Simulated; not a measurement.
Start of a relaxation of (AlAs)6/(InAs)6 zinc blende (001) superlattice on AlAs +2.0%:

```yaml
crystal:
  lattice:
    - [4.13225, 0.00000, 0.00000]
    - [0.00000, 4.13225, 0.00000]
    - [0.00000, 0.00000, 36.22671]
  atoms:
    - { symbol: Al, position: [0.00000, 0.00000, 0.00000] }
    - { symbol: As, position: [0.50000, 0.00000, 0.03897] }
    - { symbol: Al, position: [0.50000, 0.50000, 0.07794] }
    - { symbol: As, position: [0.00000, 0.50000, 0.11691] }
    - { symbol: Al, position: [0.00000, 0.00000, 0.15588] }
    - { symbol: As, position: [0.50000, 0.00000, 0.19485] }
    - { symbol: Al, position: [0.50000, 0.50000, 0.23382] }
    - { symbol: As, position: [0.00000, 0.50000, 0.27279] }
    - { symbol: Al, position: [0.00000, 0.00000, 0.31176] }
    - { symbol: As, position: [0.50000, 0.00000, 0.35073] }
    - { symbol: Al, position: [0.50000, 0.50000, 0.38970] }
    - { symbol: As, position: [0.00000, 0.50000, 0.42867] }
    - { symbol: In, position: [0.00000, 0.00000, 0.47303] }
    - { symbol: As, position: [0.50000, 0.00000, 0.51739] }
    - { symbol: In, position: [0.50000, 0.50000, 0.56176] }
    - { symbol: As, position: [0.00000, 0.50000, 0.60612] }
    - { symbol: In, position: [0.00000, 0.00000, 0.65048] }
    - { symbol: As, position: [0.50000, 0.00000, 0.69485] }
    - { symbol: In, position: [0.50000, 0.50000, 0.73921] }
    - { symbol: As, position: [0.00000, 0.50000, 0.78358] }
    - { symbol: In, position: [0.00000, 0.00000, 0.82794] }
    - { symbol: As, position: [0.50000, 0.00000, 0.87230] }
    - { symbol: In, position: [0.50000, 0.50000, 0.91667] }
    - { symbol: As, position: [0.00000, 0.50000, 0.96103] }
```

Computed with PBE (plane waves to 420 eV, PAW). Spin–orbit coupling is left out. Its k-point mesh 8×8×1, Fermi–Dirac width 0.01 eV.

Held fixed: cell quantities a, b, angles; free forces relaxed under 0.02 eV/Å.

**Question.** What does it relax into, and how much energy is released?

**Answer.** The energy falls by 0.036 eV, and the end has space group P-4m2, which the start had and the run cannot lower.

```yaml
crystal:
  lattice:
    - [4.13225, 0.00000, 0.00000]
    - [0.00000, 4.13225, 0.00000]
    - [0.00000, 0.00000, 36.43376]
  atoms:
    - { symbol: Al, position: [0.00000, 0.00000, 0.00206] }
    - { symbol: As, position: [0.50000, 0.00000, 0.04067] }
    - { symbol: Al, position: [0.50000, 0.50000, 0.07924] }
    - { symbol: As, position: [0.00000, 0.50000, 0.11779] }
    - { symbol: Al, position: [0.00000, 0.00000, 0.15632] }
    - { symbol: As, position: [0.50000, 0.00000, 0.19485] }
    - { symbol: Al, position: [0.50000, 0.50000, 0.23338] }
    - { symbol: As, position: [0.00000, 0.50000, 0.27191] }
    - { symbol: Al, position: [0.00000, 0.00000, 0.31046] }
    - { symbol: As, position: [0.50000, 0.00000, 0.34902] }
    - { symbol: Al, position: [0.50000, 0.50000, 0.38764] }
    - { symbol: As, position: [0.00000, 0.50000, 0.42559] }
    - { symbol: In, position: [0.00000, 0.00000, 0.47079] }
    - { symbol: As, position: [0.50000, 0.00000, 0.51553] }
    - { symbol: In, position: [0.50000, 0.50000, 0.56034] }
    - { symbol: As, position: [0.00000, 0.50000, 0.60517] }
    - { symbol: In, position: [0.00000, 0.00000, 0.65001] }
    - { symbol: As, position: [0.50000, 0.00000, 0.69485] }
    - { symbol: In, position: [0.50000, 0.50000, 0.73969] }
    - { symbol: As, position: [0.00000, 0.50000, 0.78453] }
    - { symbol: In, position: [0.00000, 0.00000, 0.82936] }
    - { symbol: As, position: [0.50000, 0.00000, 0.87417] }
    - { symbol: In, position: [0.50000, 0.50000, 0.91891] }
    - { symbol: As, position: [0.00000, 0.50000, 0.96411] }
```
